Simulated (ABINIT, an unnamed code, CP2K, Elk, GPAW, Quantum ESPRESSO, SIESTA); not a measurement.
## One structure in several programs: GaN (F-43m, 2 atoms in the cell)

Self-consistent single point, at a second geometry (lattice scaled by 0.98). First geometry:

```
CELL_PARAMETERS angstrom
      0.00000     2.26000     2.26000
      2.26000     0.00000     2.26000
      2.26000     2.26000     0.00000
ATOMIC_POSITIONS crystal
  Ga 0.00000 0.00000 0.00000
  N  0.25000 0.25000 0.25000
```

Shared settings, as the unnamed code writes them: kpoints.mp_grid.grid = 13 13 13; scf.occupations.method = fermi_dirac; scf.occupations.width = 0.01 eV. Potentials and cutoffs stand in the table.

```
code                                                                                                                                model  ΔF from the first geometry (meV/atom)  pressure (GPa)  gap on the mesh (eV)       cutoff
----------------  -----------------------------------------------------------------------------------------------------------------------  -------------------------------------  --------------  --------------------  -----------
CP2K                                                              PBE, GPW, DZVP-MOLOPT-SR-GTH basis, GTH-PBE potentials (GTH_POTENTIALS)                                   51.1           19.13                 2.051  grid 600 Ry
Elk                                        PBE, all-electron FP-LAPW, Elk's shipped species files, APW+lo basis with extra local orbitals                                   43.7               –                 2.047     rgkmax 8
SIESTA            GGA PBE, numerical atomic orbitals DZP, PseudoDojo PBE standard norm-conserving potentials (rewritten from UPF to PSML)                                   49.6           18.65                 2.164  grid 350 Ry
unnamed                                                                                                            PBE, default PAW files                                   40.3           15.75                 2.048      default
ABINIT                                                                                                        PBE, PAW (JTH v2.0 PBE PAW)                                   43.2           16.89                 2.043       707 eV
GPAW                                                                                         PBE, GPAW PAW datasets PBE (gpaw-data 1.0.1)                                   79.3               –                 2.187       950 eV
Quantum ESPRESSO                                                          PBE, PseudoDojo standard norm-conserving (PBE) pseudopotentials                                   41.2           16.52                 2.099        85 Ry
```

For the unnamed code (by 0.5 GPa) the energy change implies a higher mean pressure, against the two pressures, than for the other programs: a sign of finite-basis (Pulay) stress.

A dash marks a value that a program does not give, or that is left out as unsure.

Gaps are read on the mesh.

The spread over the programs that give each value: ΔF from the first geometry within 39.0 meV/atom; pressure within 3.38 GPa; gap on the mesh within 0.144 eV. GPAW sets the upper end for ΔF and the gap. Its ΔF of 79.3 meV/atom stands far outside the 40.3 to 51.1 meV/atom of all the others, though the functional and geometries are the same. It is most likely a numerical or dataset artefact of these GPAW runs, and no measure of how far PBE energies of compression differ between well-converged programs.

CP2K and SIESTA use small atom-centred bases, whose incompleteness enters pressures, forces and empty levels differently from a plane-wave cutoff. Elk treats all electrons, but the usual bases taken here (sphere radii, linearisation, local orbitals, empty states) were not tested for convergence, so the values are no reference for the others. The unnamed code's pressure is given at a fixed set of plane waves, as the other plane-wave codes print theirs; with its correction for the finite basis it is 16.29 GPa (the shift of 0.54 GPa shows how far the cutoff is from converged). The pressure of GPAW is left out: its cutoff lies under the one at which its stress was checked. In the pressure, CP2K (by 2.60) and SIESTA (by 2.12) lie more than 1 GPa from the median of the plane-wave programs.

The starting cell has typed, rounded lattice constants, without a prior relaxation at this level. For this run, on top of that: lattice scaled by 0.98.

Left out of this page: FLEUR (with a known weakness of the program).

Keys are those of the unnamed code.
